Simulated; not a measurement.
Input and output of a self-consistent single point for NaCl (Fm-3m, 2 atoms in the cell) (unnamed code).

Method: PBE, PAW files (plane waves; the unnamed code).

```xyz
2
Lattice="0.0000 2.8234 2.8234 2.8234 0.0000 2.8234 2.8234 2.8234 0.0000" Properties=species:S:1:pos:R:3 pbc="T T T"
Na     0.0000     0.0000     0.0000
Cl     2.8234     2.8234     2.8234
```

Reference input (self-consistent single point, DFT, HSE06, plane waves, PAW files made with PBE): basis.ecutwfc = 420 eV; kpoints.mp_grid.grid = 5 5 5; hamiltonian.xc = hse06; hamiltonian.pseudopotentials = {kind: paw} (the program's default PAW files); scf.occupations.method = gaussian; scf.occupations.width = 0.05 eV. This run's input differs from it in these lines:

Unnamed-code input:
```diff
@@ -13,3 +13,3 @@
 hamiltonian:
-  xc: hse06
+  xc: pbe
   pseudopotentials: { paw: { folder: ./paw }, kind: paw }
```

Output (repeated stretches shortened):

```
SCF iter   1: F=—  HF=-2570.519755 eV  |F-HF|=—  |Δ(HF+E_count)|=         —  Δρ=7.35e-2  dr2=1.94e0  ethr=3.10e-3  ⟨swp⟩=6.0  Hψ=836  notcnv=0
all-band conjugate gradients solve this SCF's bands
preconditioner: auto → none
SCF iter   2: F=—  HF=-2569.577658 eV  |F-HF|=—  |Δ(HF+E_count)|=   9.42e-1  Δρ=1.47e-2  dr2=1.15e-1  ethr=3.10e-3  ⟨swp⟩=3.0  Hψ=360  notcnv=0
SCF iter   3: F=—  HF=-2569.552467 eV  |F-HF|=—  |Δ(HF+E_count)|=   2.52e-2  Δρ=5.42e-3  dr2=1.22e-2  ethr=7.19e-4  ⟨swp⟩=3.0  Hψ=233  notcnv=0
SCF iter   4: F=—  HF=-2569.553305 eV  |F-HF|=—  |Δ(HF+E_count)|=   8.37e-4  Δρ=1.27e-3  dr2=1.10e-3  ethr=7.60e-5  ⟨swp⟩=2.4  Hψ=246  notcnv=0
SCF iter   5: F=—  HF=-2569.553555 eV  |F-HF|=—  |Δ(HF+E_count)|=   2.50e-4  Δρ=2.22e-4  dr2=1.74e-5  ethr=6.87e-6  ⟨swp⟩=2.0  Hψ=160  notcnv=0
SCF iter   6: F=—  HF=-2569.553621 eV  |F-HF|=—  |Δ(HF+E_count)|=   6.62e-5  Δρ=3.17e-5  dr2=3.52e-7  ethr=1.09e-7  ⟨swp⟩=2.0  Hψ=200  notcnv=0
SCF iter   7: F=-2569.553621 eV  HF=-2569.553621 eV  |F-HF|=2.79e-9  |Δ(HF+E_count)|=   1.44e-7  Δρ=2.93e-6  dr2=2.03e-9  ethr=6.25e-10  ⟨swp⟩=6.5  Hψ=678  notcnv=0
SCF 1 converged in 7 iterations: F = -2569.553621 eV  dr2 = 2.03e-9
Free energy (F): -2569.553621 eV
Internal energy: -2569.553621 eV  (E = F + TS)
E sigma→0 (E₀):  -2569.553621 eV
Fermi energy:    3.566032 eV
--- Forces (eV/Å), atoms counted from 1 ---
  atom   1  Na    -0.00000000     0.00000000     0.00000000
  atom   2  Cl     0.00000000     0.00000000     0.00000000
--- Stress (GPa, compression-positive) ---
        0.656096       0.000000       0.000000
       -0.000000       0.656096      -0.000000
        0.000000      -0.000000       0.656096
  P = ⅓ Tr σ = 0.6561 GPa (6.561 kbar)
  The stress holds the Pulay correction. Without it, at fixed plane waves, as pw.x and ABINIT print it: P = 0.6508 GPa
```

The run converged in 7 iterations. Against the reference run the pressure goes from 0.08 to 0.66 GPa and the gap on the mesh goes from 6.465 to 5.094 eV.

The starting cell comes from a database of computed structures (which also holds hypothetical and non-ambient phases and stackings), without a prior relaxation at this level. Its lattice was rescaled by a random factor within 2.5 % of one. The unnamed code's pressure includes its estimate of the finite-basis (Pulay) stress.
